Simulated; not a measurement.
The starting structures come from a database of crystals and need not be the phases stable at ambient conditions.

**Evanescent states of CdI₂ (P-3m1, CdI2 type, not sure to be the ambient phase, 3 atoms a cell, 35.5 Å³ an atom) along the normal of (111)**

Level of theory: PBEsol (plane waves, PAW).

No gap correction and no spin-orbit coupling.

Energies count from the valence-band top; κ is the least over a 6×4 mesh across the current.

| E (eV) | κ (1/Å) | where |
|---|---|---|
| 0.06 | 0.072 | off Γ |
| 0.18 | 0.112 | off Γ |
| 0.30 | 0.138 | off Γ |
| 0.42 | 0.158 | off Γ |
| 0.54 | [?] | off Γ |
| 0.66 | [?] | Γ |
| 0.78 | [?] | Γ |
| 0.90 | [?] | Γ |
| 1.02 | [?] | Γ |
| 1.14 | [?] | Γ |
| 1.26 | [?] | Γ |
| 1.38 | [?] | Γ |
| 1.50 | [?] | Γ |
| 1.62 | [?] | Γ |
| 1.74 | 0.150 | Γ |
| 1.86 | 0.137 | Γ |
| 1.98 | 0.121 | Γ |
| 2.10 | 0.099 | Γ |

Task: What belongs in the gaps?

Result: 
- 0.54, κ (1/Å): 0.174
- 0.66, κ (1/Å): 0.182
- 0.78, κ (1/Å): 0.184
- 0.90, κ (1/Å): 0.184
- 1.02, κ (1/Å): 0.184
- 1.14, κ (1/Å): 0.182
- 1.26, κ (1/Å): 0.178
- 1.38, κ (1/Å): 0.174
- 1.50, κ (1/Å): 0.167
- 1.62, κ (1/Å): 0.160
